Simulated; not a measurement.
BeSe under load (space group F-43m), the program with r2SCAN with spin-orbit coupling, rigid bands. Condition of this run: hydrostatic pressure 10 GPa (the target of the relaxation). Band gap 2.74 eV, N_c = 1.82e19 cm⁻³ and N_v = 2.13e19 cm⁻³ at 300 K, conductivity masses of 0.335 mₑ (electrons) and 0.527 mₑ (holes). Take k_BT = 0.02585 eV.

Task: A film of it is 8 nm thick. Estimate the confinement energies in an infinite well.

Result: ħ²π²/(2m t²) = 0.376 eV·nm²/(m/mₑ × t²) gives 17.5 meV for electrons and 11.1 meV for holes, so the gap would widen to about 2.77 eV. Finite barriers and nonparabolic bands lower this, and with several valleys or bands the heaviest mass along the normal sets the lowest level, not this average.

Task: Find the intrinsic carrier density and the intrinsic Fermi level.

Result: n_i = √(N_c N_v) exp(−E_g/2k_BT) = 1.97e19 × exp(−52.99) = 1.9e-4 cm⁻³. The level lies (k_BT/2) ln(N_v/N_c) = 2 meV from mid-gap (positive towards the conduction band). Each 0.1 eV added to the gap lowers n_i by a factor of 6.9.

Task: What thermal injection velocity √(2k_BT/πm) limits a ballistic channel?

Result: 9.30e6 cm/s for electrons and 7.41e6 cm/s for holes, a ratio of √(m_h/m_e) = 1.25, for dilute carriers.

Rigid bands with the computed gap; masses take one relaxation time for all states.
